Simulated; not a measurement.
## How the band gap of BN (model structure, started from the GeS type, layered, P6₃/mmc, No. 194, under LDA, 8 atoms in the cell) moves with the method

No measured value is used here.

```tsv
level (code)	value (eV)	cell (Å³/atom)
LDA	4.03 (indirect)	8.71
PBEsol	4.25 (indirect)	9.56
r²SCAN	4.42 (indirect)	9.42
r²SCAN+rVV10	4.11 (indirect)	8.91
```

Computed values are for a static lattice.  Each level is taken at its own relaxed structure, and the layers don't stack alike in all of them: under r²SCAN and r²SCAN+rVV10 boron sits over boron in the next layer, under LDA and PBEsol it doesn't. Gap differences between these two pairs therefore mix the change of stacking with that of the functional. Cutoffs differ between the levels. The program's density-functional and Hartree–Fock values are scalar-relativistic unless marked +SOC, with PAW data made under PBE.

A model structure was made by putting elements into a prototype or built by hand; here it ended with the formula and space group of a phase in our tables.

The program is a first-principles code.
